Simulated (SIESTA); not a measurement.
**Worked example: self-consistent single point of a (111) slab of Ti (cut from a parent of space group no. 194; 16 atoms in the cell) in SIESTA**

Level of theory: SIESTA with GGA PBE, numerical atomic orbitals TZP, PseudoDojo PBE standard norm-conserving potentials (rewritten from UPF to PSML).

Input as run:

```
# files in the folder: Ti.psml (PseudoDojo PBE standard)
SystemName  Ti
SystemLabel Ti

NumberOfAtoms                16
NumberOfSpecies              1
%block ChemicalSpeciesLabel
  1 22 Ti
%endblock ChemicalSpeciesLabel
LatticeConstant              1.0 Bohr
%block LatticeVectors
     9.714641701    0.000000000    0.000000000
    -4.857321795    9.299353598    0.000000000
     0.000000000    0.000000000   42.512223763
%endblock LatticeVectors
AtomicCoordinatesFormat      Ang
%block AtomicCoordinatesAndAtomicSpecies
     4.171238754    1.505965624    5.999996522  1
     2.457648670    3.742705560    6.699795148  1
     1.600850159    1.058439497    7.399503787  1
    -0.112739926    3.295179433    8.099302413  1
     4.171236274    0.610908448    8.799011052  1
     2.457646190    2.847648384    9.498809678  1
     1.600852820    0.163382320   10.198608303  1
    -0.112737264    2.400122256   10.898294446  1
     1.600854936    4.636857272   11.598093071  1
     2.457648852    1.952591208   12.297891697  1
    -0.969533660    4.189331144   12.997600336  1
    -0.112734603    1.505065080   13.697398962  1
     1.600852456    3.741800095   14.397197587  1
     2.457646372    1.057534031   15.096906227  1
    -0.969530998    3.294273968   15.796704852  1
    -0.112737082    0.610007904   16.496503478  1
%endblock AtomicCoordinatesAndAtomicSpecies

XC.functional                GGA
XC.authors                   PBE
PAO.BasisSize                TZP
PAO.EnergyShift              0.005 Ry
MeshCutoff                   350 Ry
%block kgrid.MonkhorstPack
    5   0   0  0.0
    0   5   0  0.0
    0   0   1  0.0
%endblock kgrid.MonkhorstPack
OccupationFunction           FD
ElectronicTemperature        0.1 eV

MaxSCFIterations             150
SCF.Mixer.Method             Broyden
SCF.Mixer.Weight             0.1
SCF.Mixer.History            6
SCF.DM.Tolerance             1.0E-04
Diag.ParallelOverK           true
WriteForces                  true
Charge.Mulliken              end
```

Output, abridged:

```
reinit: Reading from file input.fdf

reinit: System Name: Ti
reinit: System Label: Ti

coor:   Atomic-coordinates input format  =     Cartesian coordinates
coor:                                          (in Angstroms)

siesta: Atomic coordinates (Bohr) and species
siesta:      7.88250   2.84586  11.33835  1        1
siesta:      4.64428   7.07269  12.66078  1        2
siesta:      3.02517   2.00016  13.98304  1        3
siesta:     -0.21305   6.22699  15.30546  1        4
siesta:      7.88249   1.15445  16.62772  1        5
siesta:      4.64428   5.38128  17.95015  1        6
siesta:      3.02517   0.30875  19.27258  1        7
siesta:     -0.21304   4.53557  20.59479  1        8
siesta:      3.02518   8.76239  21.91722  1        9
siesta:      4.64428   3.68986  23.23965  1       10
siesta:     -1.83215   7.91669  24.56190  1       11
siesta:     -0.21304   2.84416  25.88433  1       12
siesta:      3.02517   7.07098  27.20676  1       13
siesta:      4.64428   1.99845  28.52902  1       14
siesta:     -1.83215   6.22528  29.85145  1       15
siesta:     -0.21304   1.15275  31.17387  1       16

siesta: System type = slab

initatomlists: Number of atoms, orbitals, and projectors:     16   400   288

siesta: ******************** Simulation parameters ****************************
redata: Spin configuration                          = none
redata: Time-Reversal Symmetry                      = T
redata: Number of Atomic Species                    =        1
redata: Mesh Cutoff                                 =   350.0000 Ry
redata: Net charge of the system                    =     0.0000 |e|
redata: Min. number of SCF Iter                     =        0
redata: Max. number of SCF Iter                     =      150
redata: SCF convergence failure will abort job
redata: SCF mix quantity                            = Hamiltonian
redata: Mix DM or H after convergence               =   F
   [... lines left out ...]
diag: Parallel distribution                         =     1 x     1
diag: Used triangular part                          = Lower
diag: Absolute tolerance                            =  0.100E-15
diag: Orthogonalization factor                      =  0.100E-05
diag: Memory factor                                 =  1.0000

superc: Internal auxiliary supercell:     5 x     5 x     1  =      25
superc: Number of atoms, orbitals, and projectors:    400  10000   7200

                        Single-point calculation

superc: Internal auxiliary supercell:     5 x     5 x     1  =      25
superc: Number of atoms, orbitals, and projectors:    400  10000   7200

outcell: Unit cell vectors (Ang):
        5.140767    0.000000    0.000000
       -2.570384    4.921006    0.000000
        0.000000    0.000000   22.496500

outcell: Cell vector modules (Ang)   :    5.140767    5.551862   22.496500
outcell: Cell angles (23,13,12) (deg):     90.0000     90.0000    117.5794
outcell: Cell volume (Ang**3)        :    569.1107
new_DM -- step:     1
Initializing Density Matrix...

Attempting to read DM from file... Failed...
DM filled with atomic data:

InitMesh: MESH = 54 x 60 x 256 = 829440
InitMesh: Mesh cutoff (required, used) =   350.000   357.892 Ry

stepf: Fermi-Dirac step function
        iscf     Eharris(eV)        E_KS(eV)     FreeEng(eV)     dDmax    Ef(eV) dHmax(eV)
   scf:    1   -25344.232093   -25702.888084   -25703.725138  1.591538 -5.196842 41.370086
   scf:    2   -17853.656631   -23491.299893   -23491.989700  1.287397 -4.037068205.328165
   scf:    3   -25538.117371   -25812.908899   -25813.581401  1.115941 -4.838413 12.835022
   scf:    4   -25829.293381   -25825.127422   -25825.810158  0.134990 -4.723560  2.896979
   scf:    5   -25821.337403   -25824.608016   -25825.315452  0.055566 -4.708397  7.630937
   scf:    6   -25826.279441   -25826.948235   -25827.667595  0.037648 -4.699149  3.133753
   [... 17 lines left out ...]
   scf:   24   -25828.896446   -25828.896430   -25829.721223  0.000523 -4.665324  0.002483
   scf:   25   -25828.896392   -25828.896411   -25829.721224  0.000281 -4.665607  0.001615
   scf:   26   -25828.896349   -25828.896380   -25829.721225  0.000057 -4.665488  0.001499
   scf:   27   -25828.896379   -25828.896380   -25829.721225  0.000137 -4.665695  0.000914
   scf:   28   -25828.896378   -25828.896379   -25829.721225  0.000017 -4.665711  0.000800
SCF Convergence by DM+H criterion
max |DM_out - DM_in|         :     0.0000165752
max |H_out - H_in|      (eV) :     0.0008001768
SCF cycle converged after 28 iterations

Using DM_out to compute the final energy and forces

siesta: E_KS(eV) =           -25828.8964

siesta: E_KS - E_eggbox =    -25828.8964

siesta: Atomic forces (eV/Ang):
     1    0.528304    0.239305    1.160916
     2   -0.541763   -0.396392    0.602475
     3   -0.275814    0.031040   -0.084159
     4    0.210202   -0.009731   -0.363086
     5    0.114998    0.075569   -0.551862
     6   -0.071546    0.043123   -0.222917
     7    0.022110   -0.039958   -0.057047
     8    0.033182    0.027616   -0.029656
     9   -0.034304   -0.026735    0.030322
    10   -0.021656    0.039802    0.056880
    11    0.071568   -0.043320    0.223264
    12   -0.115453   -0.075028    0.551939
    13   -0.210979    0.010161    0.363000
    14    0.275590   -0.031143    0.084905
    15    0.541879    0.397509   -0.602719
    16   -0.528537   -0.238753   -1.161151
   Tot   -0.002218    0.003066    0.001106
   Max    1.161151
   Res    0.362134    sqrt( Sum f_i^2 / 3N )
   Max    1.161151    constrained

Stress tensor Voigt[x,y,z,yz,xz,xy] (kbar):       44.34       34.23       31.29       -1.33        0.59        0.89
(Free)E + p*V (eV/cell)   -25842.7287
Target enthalpy (eV/cell)   -25829.7212

siesta: Program's energy decomposition (eV):
siesta: Ebs     =     -5983.728356
siesta: Eions   =     38542.401106
siesta: Ena     =      5786.524399
siesta: Ekin    =     10237.875265
siesta: Enl     =       220.892422
siesta: Eso     =         0.000000
siesta: Edftu   =         0.000000
siesta: DEna    =       247.167598
siesta: DUscf   =         6.345367
siesta: DUext   =         0.000000
siesta: Ex      =     -3524.544897
siesta: Ec      =      -260.755427
siesta: Exc     =     -3785.300324
siesta: Eharris =    -25828.896378
siesta: Etot    =    -25828.896379
siesta: FreeEng =    -25829.721225

siesta: Atomic forces (eV/Ang):
siesta:      1    0.528304    0.239305    1.160916
siesta:      2   -0.541763   -0.396392    0.602475
siesta:      3   -0.275814    0.031040   -0.084159
   [... lines left out ...]
siesta: Cell volume =        569.110726 Ang**3
siesta:         -36.61903201        -26.55503856  kBar
   [... lines left out ...]

             -0.083  -0.075  -0.083  -0.106   0.007   0.044   0.011   0.015

             -0.009
  15 12.019   1.939   0.426  -0.190   0.400   1.983   1.989   1.982   0.307
              0.263   0.332   0.592   0.615   0.472   0.497   0.650  -0.101

             -0.091  -0.058  -0.053  -0.114   0.047   0.035   0.030   0.016

              0.050
  16 11.822   1.948   0.645  -0.129   0.231   1.982   1.992   1.983   0.200
              0.152   0.256   0.588   0.535   0.471   0.500   0.591  -0.110

             -0.054  -0.066  -0.036  -0.123   0.065   0.029   0.043   0.014

              0.114

mulliken: Qtot =      192.000

Mulliken Atomic Populations:
Atom #   charge [q] valence [e]  Species
     1     0.178128   11.821872  Ti
     2    -0.018526   12.018526  Ti
     3    -0.040538   12.040538  Ti
     4    -0.060378   12.060378  Ti
     5    -0.053130   12.053130  Ti
     6    -0.011982   12.011982  Ti
     7     0.003954   11.996046  Ti
     8     0.002449   11.997551  Ti
     9     0.002483   11.997517  Ti
    10     0.004099   11.995901  Ti
    11    -0.012161   12.012161  Ti
    12    -0.053097   12.053097  Ti
    13    -0.060301   12.060301  Ti
    14    -0.040501   12.040501  Ti
    15    -0.018624   12.018624  Ti
    16     0.178122   11.821878  Ti
 Total     0.000000

siesta: Electric dipole (a.u.)  =    0.000000    0.000000    0.000005
siesta: Electric dipole (Debye) =    0.000000    0.000000    0.000012
```

The run converged in 28 iterations.

The starting cell comes from a database of computed structures (which also holds hypothetical and non-ambient phases and stackings), without a prior relaxation at this level. The slab is cut from that crystal, and its faces are unrelaxed. Its lattice was rescaled in the plane by a random factor within 2.5 % of one. Spin polarisation is off. Values carry the incompleteness of an atom-centred basis. Forces in this geometry exceed 1 eV/Å.

Cost on one core of a shared machine: roughly 5 min.
